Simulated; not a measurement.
Band offset of Si/ZnS (110) on Si by the potential line-up, from a (110) superlattice of 7 layers of Si and 7 of ZnS (both in the zinc blende type), in-plane lattice that of Si strained by +3 %; the cell holds Si14Zn7S7. Offsets are the edge of ZnS less that of Si.

Values marked by level come from PBE (plane waves to 420 eV, PAW); r2SCAN (plane waves to 500 eV, PAW); HSE06 (plane waves to 420 eV, PAW); HSE06 with spin-orbit coupling (plane waves to 420 eV, PAW). Geometries and values that name no level are of the first. Values not marked SOC have no spin–orbit coupling; PBE gaps are too small against experiment. Its k-point mesh 6×4×1, Fermi–Dirac width 0.01 eV. HSE06 ran on meshes of its own (4×3×1, 5×4×5, 4×3×5); its edges and gaps are taken over the mesh and over extra points off it, mostly where PBE has its edges.

| quantity (eV) | Si | ZnS |
|---|---|---|
| valence edge over the bulk's mean potential (HSE06) | 4.136 | 1.231 |
| conduction edge over the same (HSE06) | 5.102 | 4.009 |

In the superlattice the mean electrostatic potential energy in ZnS lies +1.199 eV against that in Si (PBE).

Task: Work out the offsets.

Result: Valence: 1.231 − (4.136) + (+1.199) = -1.71 eV. Conduction: 4.009 − (5.102) + (+1.199) = +0.11 eV.
